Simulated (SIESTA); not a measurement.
A self-consistent single point of GeTe (R3m, 2 atoms in the cell) with SIESTA.

Level of theory: GGA PBE, numerical atomic orbitals TZP, PseudoDojo PBE standard norm-conserving potentials (rewritten from UPF to PSML) in SIESTA 5.4.2.

The change in words: lattice scaled by 0.98. Reference geometry:
```
GeTe
1.0
    2.05428     1.18604     3.60839
   -2.05428     1.18604     3.60839
    0.00000    -2.37208     3.60839
Ge Te
1 1
Direct
  0.99223   0.99223   0.99223
  0.52878   0.52878   0.52878
```

Reference input (self-consistent single point, DFT, GGA PBE, numerical atomic orbitals TZP, PseudoDojo PBE standard norm-conserving potentials (rewritten from UPF to PSML)): XC.functional = GGA; XC.authors = PBE; potentials = PseudoDojo PBE standard; PAO.BasisSize = TZP; PAO.EnergyShift = 0.01 Ry; MeshCutoff = 350 Ry; kgrid.MonkhorstPack = 10 10 10; OccupationFunction = FD; ElectronicTemperature = 10 K; MaxSCFIterations = 150; SCF.Mixer.Method = Pulay; SCF.Mixer.Weight = 0.2. This run's input differs from it in these lines:

```diff
@@ -12,5 +12,5 @@
 %block LatticeVectors
-     2.054281000    1.186039000    3.608390000
-    -2.054281000    1.186039000    3.608390000
-     0.000000000   -2.372080000    3.608390000
+     2.013195000    1.162318000    3.536222000
+    -2.013195000    1.162318000    3.536222000
+     0.000000000   -2.324638000    3.536222000
 %endblock LatticeVectors
```

The program printed (abridged):

```
        iscf     Eharris(eV)        E_KS(eV)     FreeEng(eV)     dDmax    Ef(eV) dHmax(eV)
   scf:    1    -5280.006825    -5279.724757    -5279.724757  1.071741 -2.618458  2.783765
   scf:    2    -5279.864157    -5279.797677    -5279.797677  0.023644 -2.760758  1.906917
   scf:    3    -5279.891982    -5279.855978    -5279.855978  0.046377 -2.905346  0.486135
   scf:    4    -5279.861293    -5279.859307    -5279.859307  0.010556 -2.862270  0.042075
   scf:    5    -5279.859405    -5279.859394    -5279.859394  0.001444 -2.880331  0.040311
   scf:    6    -5279.859432    -5279.859417    -5279.859417  0.000634 -2.885170  0.009990
   scf:    7    -5279.859421    -5279.859419    -5279.859419  0.000480 -2.887405  0.000855
   scf:    8    -5279.859419    -5279.859419    -5279.859419  0.000027 -2.887333  0.000416
SCF Convergence by DM+H criterion
max |DM_out - DM_in|         :     0.0000273741
max |H_out - H_in|      (eV) :     0.0004160311
SCF cycle converged after 8 iterations

Using DM_out to compute the final energy and forces

siesta: E_KS(eV) =            -5279.8594

siesta: E_KS - E_eggbox =     -5279.8594

siesta: Atomic forces (eV/Ang):
     1    0.000000    0.000002    1.233962
     2   -0.000000   -0.000001   -1.232777
   Tot   -0.000000    0.000000    0.001185
   Max    1.233962
   Res    0.712086    sqrt( Sum f_i^2 / 3N )
   Max    1.233962    constrained

Stress tensor Voigt[x,y,z,yz,xz,xy] (kbar):     -115.62     -115.62      -85.81       -0.00        0.00       -0.00
(Free)E + p*V (eV/cell)    -5276.5846
Target enthalpy (eV/cell)    -5279.8594

siesta: Program's energy decomposition (eV):
siesta: FreeEng =     -5279.859419

   [... lines left out ...]
siesta:    -0.072162   -0.000000    0.000000
siesta:    -0.000000   -0.072162   -0.000000
siesta:     0.000000   -0.000000   -0.053557

siesta: Cell volume =         49.648008 Ang**3

siesta: Pressure (static):
siesta:                Solid            Molecule  Units
siesta:           0.00071840          0.00027498  Ry/Bohr**3
siesta:           0.06596046          0.02524713  eV/Ang**3
siesta:         105.68030116         40.45036080  kBar
```

The run converged in 8 iterations. Against the reference run the free energy rises by 68.8 meV/atom, the pressure goes from 5.50 to 10.57 GPa, the largest force goes from 0.860 to 1.234 eV/Å and the gap on the mesh goes from 0.478 to 0.368 eV.

The starting cell comes from a database of computed structures (which also holds hypothetical and non-ambient phases and stackings), without a prior relaxation at this level. Its lattice was rescaled by a random factor within 2.5 % of one. For this run, on top of that: lattice scaled by 0.98. Spin-orbit coupling is off. Values carry the incompleteness of an atom-centred basis. With a pressure of about 11 GPa the cell is away from its equilibrium volume at this level. Forces in this geometry exceed 1 eV/Å.

Cost on one core of a shared machine: roughly 30 s.
